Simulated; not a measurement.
**A computed series for GaSe: pressure series**

The reference is GaSe in the beta-GaS type structure (space group P6_3/mmc, No. 194; layered, stacked along the Cartesian z axis).

```cif
data_Ga4Se4
_chemical_formula_sum 'Ga4 Se4'
_space_group_name_H-M_alt 'P 1'
_space_group_IT_number 1
_cell_length_a 3.70487
_cell_length_b 3.70487
_cell_length_c 15.50793
_cell_angle_alpha 90.000
_cell_angle_beta 90.000
_cell_angle_gamma 120.000
loop_
_space_group_symop_operation_xyz
  'x, y, z'
loop_
_atom_site_label
_atom_site_type_symbol
_atom_site_fract_x
_atom_site_fract_y
_atom_site_fract_z
_atom_site_occupancy
Ga1 Ga 0.33333 0.66667 0.17222 1
Ga2 Ga 0.66667 0.33333 0.67222 1
Ga3 Ga 0.66667 0.33333 0.82778 1
Ga4 Ga 0.33333 0.66667 0.32778 1
Se1 Se 0.33333 0.66667 0.59616 1
Se2 Se 0.66667 0.33333 0.09616 1
Se3 Se 0.66667 0.33333 0.40384 1
Se4 Se 0.33333 0.66667 0.90384 1
```

Cell and atoms are relaxed at each pressure.

Levels (PAW, earlier PAW set): PBEsol-D3(BJ) (420 eV, no SOC); r2SCAN (500 eV, scalar-relativistic without spin-orbit coupling); HSE06 (420 eV, no spin-orbit coupling); PBEsol+SOC (420 eV, with spin-orbit coupling).

Band gaps by level, all at the geometries relaxed with PBEsol-D3(BJ):

| case | PBEsol-D3(BJ) | r2SCAN | HSE06 | PBEsol+SOC |
|---|---|---|---|---|
| base | 0.82 eV | 1.25 eV | 1.68 eV | 0.79 eV |
| pressure 1.8 GPa | 0.70 eV | 1.09 eV | 1.42 eV | 0.67 eV |
| pressure 4.2 GPa | 0.55 eV | 0.86 eV | 1.17 eV | 0.52 eV |
| pressure 9 GPa | 0.21 eV | 0.51 eV | 0.80 eV | 0.19 eV |

Single points use the geometry relaxed with PBEsol-D3(BJ). HSE06 was sampled on its mesh, a few special points and the semilocal edge points, so its gap is an upper bound. Differences between runs with and without spin-orbit coupling are approximate. Load acts through the strain it causes; cell and atoms are relaxed under it. No phonon test of stability was made. Competing high-pressure phases were not computed. A zero or small gap of GaSe under pressure 9 GPa can be the functional's error rather than a property of the material.
